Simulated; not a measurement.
```
CELL_PARAMETERS angstrom
      3.59569     0.00000     0.00000
     -1.79785     3.11396     0.00000
      0.00000     0.00000    70.50315
ATOMIC_POSITIONS crystal
  Sn 0.00000 0.00000 0.00000
  C  0.00000 0.00000 0.03130
  Sn 0.66667 0.33333 0.04167
  C  0.66667 0.33333 0.07292
  Sn 0.33333 0.66667 0.08332
  C  0.33333 0.66667 0.11458
  Sn 0.00000 0.00000 0.12499
  C  0.00000 0.00000 0.15625
  Sn 0.66667 0.33333 0.16666
  C  0.66667 0.33333 0.19792
  Sn 0.33333 0.66667 0.20832
  C  0.33333 0.66667 0.23956
  Sn 0.00000 0.00000 0.25000
  C  0.00000 0.00000 0.28130
  Sn 0.33333 0.66667 0.29166
  C  0.33333 0.66667 0.32289
  Sn 0.66667 0.33333 0.33333
  C  0.66667 0.33333 0.36464
  Sn 0.33333 0.66667 0.37500
  C  0.33333 0.66667 0.40625
  Sn 0.00000 0.00000 0.41666
  C  0.00000 0.00000 0.44792
  Sn 0.66667 0.33333 0.45832
  C  0.66667 0.33333 0.48958
  Sn 0.33333 0.66667 0.49999
  C  0.33333 0.66667 0.53125
  Sn 0.00000 0.00000 0.54165
  C  0.00000 0.00000 0.57289
  Sn 0.66667 0.33333 0.58333
  C  0.66667 0.33333 0.61464
  Sn 0.00000 0.00000 0.62500
  C  0.00000 0.00000 0.65623
  Sn 0.33333 0.66667 0.66666
  C  0.33333 0.66667 0.69797
  Sn 0.00000 0.00000 0.70833
  C  0.00000 0.00000 0.73959
  Sn 0.66667 0.33333 0.74999
  C  0.66667 0.33333 0.78125
  Sn 0.33333 0.66667 0.79166
  C  0.33333 0.66667 0.82292
  Sn 0.00000 0.00000 0.83332
  C  0.00000 0.00000 0.86458
  Sn 0.66667 0.33333 0.87498
  C  0.66667 0.33333 0.90622
  Sn 0.33333 0.66667 0.91666
  C  0.33333 0.66667 0.94797
  Sn 0.66667 0.33333 0.95833
  C  0.66667 0.33333 0.98956
```

These are PBE (plane waves to 420 eV, PAW) values and carry that method's errors. Spin–orbit coupling is left out. Its k-point mesh 9×9×1, Fermi–Dirac width 0.01 eV.

Problem. Which polytype is this, and how does it compare with the cubic form?

Solution. SnC 24R (hccccchc), stacking ACBACBABCBACBACABACBACBC, hexagonality 25 %, space group R3m (a stacking that need not occur in nature); -0.9 meV/atom against 3C, layer spacing over a = 0.8170 (ideal 0.8165).
